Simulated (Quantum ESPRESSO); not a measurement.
Output of a Quantum ESPRESSO run (abridged):

```
     G-vector sticks info
     --------------------
     sticks:   dense  smooth     PW     G-vecs:    dense   smooth      PW
     Sum        1237    1237    361                28475    28475    4477

     bravais-lattice index     =            2
     lattice parameter (alat)  =      10.2234  a.u.
     unit-cell volume          =     267.1335 (a.u.)^3
     number of atoms/cell      =            2
     number of atomic types    =            2
     number of electrons       =        26.00
     number of Kohn-Sham states=           17
     kinetic-energy cutoff     =      85.0000  Ry
     charge density cutoff     =     340.0000  Ry
     scf convergence threshold =      1.0E-10
     mixing beta               =       0.3000
     number of iterations used =            8  plain     mixing
     Exchange-correlation= PBE
                           (   1   4   3   4   0   0   0)

     crystal axes: (cart. coord. in units of alat)
               a(1) = (  -0.500000   0.000000   0.500000 )
               a(2) = (   0.000000   0.500000   0.500000 )
               a(3) = (  -0.500000   0.500000   0.000000 )

     reciprocal axes: (cart. coord. in units 2 pi/alat)
               b(1) = ( -1.000000 -1.000000  1.000000 )
               b(2) = (  1.000000  1.000000  1.000000 )
               b(3) = ( -1.000000  1.000000 -1.000000 )

     ./Zn.upf
     Pseudo is Norm-conserving + core correction, Zval = 20.0
     Using radial grid of 1326 points,  6 beta functions with:

     ./S.upf
     Pseudo is Norm-conserving + core correction, Zval =  6.0
     Using radial grid of 1148 points,  6 beta functions with:

     atomic species   valence    mass     pseudopotential
     Zn               20.00    65.38000     Zn( 1.00)
     S                 6.00    32.06000     S ( 1.00)

     24 Sym. Ops. (no inversion) found

   Cartesian axes

     site n.     atom                  positions (alat units)
         1        Zn     tau(   1) = (   0.0000000   0.0000000   0.0000000  )
         2        S      tau(   2) = (  -0.2500000   0.2500000   0.2500000  )

     number of k points=    20  Fermi-Dirac smearing, width (Ry)=  0.0037
                       cart. coord. in units 2pi/alat
        k(    1) = (   0.0000000   0.0000000   0.0000000), wk =   0.0058309
        k(    2) = (  -0.1428571   0.1428571  -0.1428571), wk =   0.0466472
        k(    3) = (  -0.2857143   0.2857143  -0.2857143), wk =   0.0466472
   [... 17 lines left out ...]

     Dense  grid:    28475 G-vectors     FFT dimensions: (  45,  45,  45)

     Initial potential from superposition of free atoms

     starting charge      25.9998, renormalised to      26.0000

     Self-consistent Calculation

     iteration #  1     ecut=    85.00 Ry     beta= 0.30
     Davidson diagonalization with overlap
     ethr =  1.00E-02,  avg # of iterations =  5.2

     Threshold (ethr) on eigenvalues was too large:
     Diagonalizing with lowered threshold

     Davidson diagonalization with overlap
     ethr =  3.86E-04,  avg # of iterations =  1.4

     total energy              =    -440.20392614 Ry
     estimated scf accuracy    <       0.09933549 Ry

     iteration #  2     ecut=    85.00 Ry     beta= 0.30
     Davidson diagonalization with overlap
     ethr =  3.82E-04,  avg # of iterations =  2.0

     total energy              =    -440.21028472 Ry
     estimated scf accuracy    <       0.01365966 Ry

     iteration #  3     ecut=    85.00 Ry     beta= 0.30
     Davidson diagonalization with overlap
     ethr =  5.25E-05,  avg # of iterations =  2.4

     total energy              =    -440.21173608 Ry
     estimated scf accuracy    <       0.00250570 Ry

   [... 7 blocks of this kind left out ...]

     iteration # 11     ecut=    85.00 Ry     beta= 0.30
     Davidson diagonalization with overlap
     ethr =  1.01E-11,  avg # of iterations =  2.0

     total energy              =    -440.21190544 Ry
     estimated scf accuracy    <          1.6E-10 Ry

     iteration # 12     ecut=    85.00 Ry     beta= 0.30
     Davidson diagonalization with overlap
     ethr =  6.18E-13,  avg # of iterations =  2.4

     End of self-consistent calculation

          k = 0.0000 0.0000 0.0000 (  3527 PWs)   bands (ev):

  -117.6306 -71.7924 -71.7924 -71.7924  -5.8591   0.9327   0.9327   0.9327
     1.4249   1.4249   7.2544   7.2544   7.2544   9.3528  13.6361  13.6361
    13.6361

          k =-0.1429 0.1429-0.1429 (  3551 PWs)   bands (ev):

  -117.6306 -71.7924 -71.7924 -71.7924  -5.7090   0.9362   0.9593   0.9593
     1.4231   1.4231   5.9040   7.0683   7.0683  10.3088  13.5592  13.9496
    13.9496

   [... 18 blocks of this kind left out ...]

     the Fermi energy is     8.3028 ev

!    total energy              =    -440.21190544 Ry
     estimated scf accuracy    <          4.0E-12 Ry
     smearing contrib. (-TS)   =      -0.00000000 Ry
     internal energy E=F+TS    =    -440.21190544 Ry

     The total energy is F=E-TS. E is the sum of the following terms:
     one-electron contribution =    -359.34302901 Ry
     hartree contribution      =     184.75396843 Ry
     xc contribution           =     -51.26553056 Ry
     ewald contribution        =    -214.35731431 Ry

     convergence has been achieved in  12 iterations

     Forces acting on atoms (cartesian axes, Ry/au):

     atom    1 type  1   force =     0.00000000    0.00000000    0.00000000
     atom    2 type  2   force =     0.00000000    0.00000000    0.00000000

     Total force =     0.000000     Total SCF correction =     0.000000

          total   stress  (Ry/bohr**3)                   (kbar)     P=       13.30
   0.00009043  -0.00000000  -0.00000000           13.30       -0.00       -0.00
  -0.00000000   0.00009043   0.00000000           -0.00       13.30        0.00
  -0.00000000   0.00000000   0.00009043           -0.00        0.00       13.30

   JOB DONE.
```

### Question
Reconstruct the input of this run.

### Answer
Other spellings and defaults could give the same log, and not every line can be read from it. The input that was run (DFT, PBE, plane waves, PseudoDojo stringent norm-conserving (PBE) pseudopotentials):

```fortran
&CONTROL
 calculation = 'scf'
 prefix = 'scf'
 outdir = './out'
 pseudo_dir = './'
 tprnfor = .true.
 tstress = .true.
/
&SYSTEM
 ibrav = 2
 celldm(1) = 10.223418334
 nat = 2
 ntyp = 2
 ecutwfc = 85
 occupations = 'smearing'
 smearing = 'fd'
 degauss = 0.0036749
/
&ELECTRONS
 conv_thr = 1.0d-10
 mixing_beta = 0.3
/
ATOMIC_SPECIES
Zn    65.3800  Zn.upf
S     32.0600  S.upf
ATOMIC_POSITIONS {crystal}
Zn    0.000000000    0.000000000    0.000000000
S     0.250000000    0.250000000    0.250000000
K_POINTS {automatic}
7 7 7  0 0 0
```

The starting cell has typed, rounded lattice constants, without a prior relaxation at this level.
